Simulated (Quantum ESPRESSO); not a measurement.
Output of a Quantum ESPRESSO run (abridged):

```
     G-vector sticks info
     --------------------
     sticks:   dense  smooth     PW     G-vecs:    dense   smooth      PW
     Sum        1957    1573    433               114039    81425   11957

     bravais-lattice index     =            4
     lattice parameter (alat)  =      11.9385  a.u.
     unit-cell volume          =    2387.1765 (a.u.)^3
     number of atoms/cell      =           16
     number of atomic types    =            2
     number of electrons       =       154.00
     number of Kohn-Sham states=           92
     kinetic-energy cutoff     =      40.0000  Ry
     charge density cutoff     =     200.0000  Ry
     scf convergence threshold =      1.0E-10
     mixing beta               =       0.5000
     number of iterations used =            8  plain     mixing
     Exchange-correlation= SLA  PW   PSX  PSC
                           (   1   4  10   8   0   0   0)

     crystal axes: (cart. coord. in units of alat)
               a(1) = (   1.000000   0.000000   0.000000 )
               a(2) = (  -0.500000   0.866025   0.000000 )
               a(3) = (   0.000000   0.000000   1.619947 )

     reciprocal axes: (cart. coord. in units 2 pi/alat)
               b(1) = (  1.000000  0.577350 -0.000000 )
               b(2) = (  0.000000  1.154701  0.000000 )
               b(3) = (  0.000000 -0.000000  0.617304 )

     ./mg_pbesol_v1.4.uspp.F.UPF
     Pseudo is Ultrasoft, Zval = 10.0
     Using radial grid of  821 points,  7 beta functions with:
     Q(r) pseudized with  8 coefficients,  rinner =    1.200   1.200   1.200
                                                       1.200   1.200

     ./si_pbesol_v1.uspp.F.UPF
     Pseudo is Ultrasoft + core correction, Zval =  4.0
     Using radial grid of  899 points,  6 beta functions with:
     Q(r) pseudized with  8 coefficients,  rinner =    0.900   0.900   0.900
                                                       0.900   0.900

   [... lines left out ...]
        16        Si     tau(  16) = (   0.5000000   0.2886751   0.0000000  )

     number of k points=    10  Marzari-Vanderbilt smearing, width (Ry)=  0.0100
                       cart. coord. in units 2pi/alat
        k(    1) = (   0.0000000   0.0000000   0.0000000), wk =   0.0266667
        k(    2) = (   0.0000000   0.0000000   0.2057680), wk =   0.0533333
        k(    3) = (   0.0000000   0.2309401   0.0000000), wk =   0.1600000
        k(    4) = (   0.0000000   0.2309401   0.2057680), wk =   0.3200000
        k(    5) = (   0.0000000   0.4618802   0.0000000), wk =   0.1600000
        k(    6) = (   0.0000000   0.4618802   0.2057680), wk =   0.3200000
        k(    7) = (   0.2000000   0.3464102   0.0000000), wk =   0.1600000
        k(    8) = (   0.2000000   0.3464102   0.2057680), wk =   0.3200000
        k(    9) = (   0.2000000   0.5773503   0.0000000), wk =   0.1600000
        k(   10) = (   0.2000000   0.5773503   0.2057680), wk =   0.3200000

     Dense  grid:   114039 G-vectors     FFT dimensions: (  54,  54,  90)

     Smooth grid:    81425 G-vectors     FFT dimensions: (  50,  50,  80)

     Initial potential from superposition of free atoms

     starting charge     149.4959, renormalised to     154.0000
     Self-consistent Calculation

     iteration #  1     ecut=    40.00 Ry     beta= 0.50
     Davidson diagonalization with overlap
     ethr =  1.00E-02,  avg # of iterations =  6.2

     total energy              =   -1885.98714901 Ry
     estimated scf accuracy    <       2.34962252 Ry

     iteration #  2     ecut=    40.00 Ry     beta= 0.50
     Davidson diagonalization with overlap
     ethr =  1.53E-03,  avg # of iterations =  2.0

     total energy              =   -1885.96619973 Ry
     estimated scf accuracy    <       0.91266179 Ry

     iteration #  3     ecut=    40.00 Ry     beta= 0.50
     Davidson diagonalization with overlap
     ethr =  5.93E-04,  avg # of iterations =  3.8

     total energy              =   -1885.88717735 Ry
     estimated scf accuracy    <       3.96569388 Ry

   [... 8 blocks of this kind left out ...]

     iteration # 12     ecut=    40.00 Ry     beta= 0.50
     Davidson diagonalization with overlap
     ethr =  4.36E-13,  avg # of iterations =  2.7

     total energy              =   -1886.28805385 Ry
     estimated scf accuracy    <          1.1E-10 Ry

     iteration # 13     ecut=    40.00 Ry     beta= 0.50
     Davidson diagonalization with overlap
     ethr =  1.00E-13,  avg # of iterations =  2.0
     End of self-consistent calculation

          k = 0.0000 0.0000 0.0000 ( 10179 PWs)   bands (ev):

   -70.0399 -70.0398 -70.0381 -70.0381 -70.0381 -70.0381 -70.0193 -70.0175
   -70.0175 -69.9995 -69.9978 -69.9978 -69.9976 -69.9454 -69.9454 -37.0162
   -37.0150 -37.0092 -37.0092 -37.0080 -37.0076 -37.0076 -37.0040 -37.0035
   -37.0035 -37.0013 -37.0013 -36.9945 -36.9941 -36.9938 -36.9904 -36.9904
   -36.9896 -36.9896 -36.9868 -36.9868 -36.9809 -36.9789 -36.9789 -36.9738
   -36.9732 -36.9706 -36.9706 -36.9631 -36.9629 -36.9629 -36.9601 -36.9601
   -36.9566 -36.9550 -36.9550 -36.9515 -36.9485 -36.9485 -36.9083 -36.9075
   -36.9061 -36.9061 -36.9059 -36.9059  -2.4518  -0.6980  -0.0808   1.6368
     2.8439   2.8439   3.4419   3.4929   3.5035   3.5035   4.0171   4.1582
     4.1582   4.2764   4.5240   4.5365   4.5365   4.7322   5.2140   5.2140
     5.2198   5.2239   5.2239   7.3246   8.3984   8.3984   8.4418   8.5839
     8.5839   8.6596   8.6596   8.6649

          k = 0.0000 0.0000 0.2058 ( 10149 PWs)   bands (ev):

   -70.0399 -70.0398 -70.0381 -70.0381 -70.0381 -70.0381 -70.0193 -70.0175
   -70.0175 -69.9995 -69.9978 -69.9978 -69.9976 -69.9454 -69.9454 -37.0159
   -37.0153 -37.0090 -37.0090 -37.0080 -37.0080 -37.0072 -37.0049 -37.0030
   -37.0030 -37.0017 -37.0017 -36.9943 -36.9943 -36.9940 -36.9903 -36.9903
   -36.9896 -36.9896 -36.9868 -36.9868 -36.9810 -36.9789 -36.9789 -36.9736
   -36.9732 -36.9706 -36.9706 -36.9629 -36.9629 -36.9626 -36.9601 -36.9601
   -36.9569 -36.9550 -36.9550 -36.9515 -36.9485 -36.9485 -36.9082 -36.9077
   -36.9060 -36.9060 -36.9059 -36.9059  -2.4238  -0.9954   0.4665   1.5845
     2.5886   2.8918   2.8918   3.6385   3.6496   3.6496   3.7035   3.8874
     3.8874   4.0598   4.0872   4.0872   4.9507   5.7771   5.7771   5.9491
     6.0354   6.0354   6.1051   6.2980   7.0541   7.0541   7.2866   7.2998
     7.2998   8.2434   9.8631  10.2975

   [... 8 blocks of this kind left out ...]

     the Fermi energy is     5.6826 ev

!    total energy              =   -1886.28805385 Ry
     estimated scf accuracy    <          8.7E-12 Ry
     smearing contrib. (-TS)   =      -0.00120728 Ry
   [... lines left out ...]
     atom    4 type  1   force =     0.00017818    0.00010287   -0.00000000
     atom    5 type  1   force =    -0.00000000    0.00092754   -0.00000000
     atom    6 type  1   force =     0.00080327   -0.00046377    0.00000000
     atom    7 type  1   force =    -0.00080327   -0.00046377    0.00000000
     atom    8 type  1   force =    -0.00049794   -0.00028749   -0.00529744
     atom    9 type  1   force =    -0.00000000    0.00057498    0.00529744
     atom   10 type  1   force =     0.00049794   -0.00028749   -0.00529744
     atom   11 type  1   force =    -0.00049794   -0.00028749    0.00529744
     atom   12 type  1   force =     0.00000000    0.00057498   -0.00529744
     atom   13 type  1   force =     0.00049794   -0.00028749    0.00529744
     atom   14 type  1   force =     0.00000000   -0.00000000   -0.00088966
     atom   15 type  1   force =     0.00000000   -0.00000000    0.00088966
     atom   16 type  2   force =     0.00000000   -0.00000000    0.00000000

     Total force =     0.013216     Total SCF correction =     0.000009

          total   stress  (Ry/bohr**3)                   (kbar)     P=       -7.54
  -0.00003154   0.00000000   0.00000000           -4.64        0.00        0.00
   0.00000000  -0.00003154   0.00000000            0.00       -4.64        0.00
   0.00000000   0.00000000  -0.00009060            0.00        0.00      -13.33

   JOB DONE.
```

**Question.** What input produced this log?

**Answer.** Other spellings and defaults could give the same log, and not every line can be read from it. The input that was run (DFT, PBEsol, plane waves, GBRV 1.5 ultrasoft (PBESOL) pseudopotentials):

```fortran
&CONTROL
 calculation = 'scf'
 prefix = 'mg15si'
 outdir = './tmp'
 pseudo_dir = './'
 tprnfor = .true.
 tstress = .true.
/
&SYSTEM
 ibrav = 4
 A = 6.3175999475
 C = 10.2341800000
 nat = 16
 ntyp = 2
 ecutwfc = 40
 ecutrho = 200
 occupations = 'smearing'
 smearing = 'marzari-vanderbilt'
 degauss = 0.0099958
/
&ELECTRONS
 conv_thr = 1.0d-10
 mixing_beta = 0.5
/
ATOMIC_SPECIES
Mg    24.3050  mg_pbesol_v1.4.uspp.F.UPF
Si    28.0850  si_pbesol_v1.uspp.F.UPF
ATOMIC_POSITIONS {alat}
Mg    0.5000000000    0.2886751346    0.8099737309
Mg    0.0000000000    0.2858865328    0.0000000000
Mg   -0.2524150000    0.7230821374    0.0000000000
Mg    0.2524150000    0.7230821374    0.0000000000
Mg    0.0000000000    0.2895758010    0.8099737309
Mg   -0.2492200000    0.7212375033    0.8099737309
Mg    0.2492200000    0.7212375033    0.8099737309
Mg    0.7470725000    0.4313225090    0.3962229497
Mg    0.5000000000    0.0033803858    1.2237245122
Mg    0.2529275000    0.4313225090    0.3962229497
Mg    0.7470725000    0.4313225090    1.2237245122
Mg    0.5000000000    0.0033803858    0.3962229497
Mg    0.2529275000    0.4313225090    1.2237245122
Mg    0.0000000000    0.0000000000    0.4058778366
Mg    0.0000000000    0.0000000000    1.2140696253
Si    0.5000000000    0.2886751346    0.0000000000
K_POINTS {automatic}
5 5 3  0 0 0
```

The starting cell comes from a database of computed structures (which also holds hypothetical and non-ambient phases and stackings), without a prior relaxation at this level.
